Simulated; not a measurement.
Cu on the 1x1 (110) surface of bcc Ta, one in a 2x2 cell, energies for each (31.2 Å²). Energies are against an atom of fcc Cu, without zero-point or thermal terms; each row is named by its start.

The numbers are results of PBE (plane waves to 420 eV, PAW), not measurements.

Question: Which site binds most strongly?
A) bridge Ta-Ta (span 2.9 Å)
B) bridge Ta-Ta (span 3.3 Å)
C) top Ta

Answer: B, bridge Ta-Ta (span 3.3 Å). Adsorption energies: bridge Ta-Ta (span 3.3 Å) -0.10 eV; bridge Ta-Ta (span 2.9 Å) 0.26 eV; top Ta 0.85 eV.
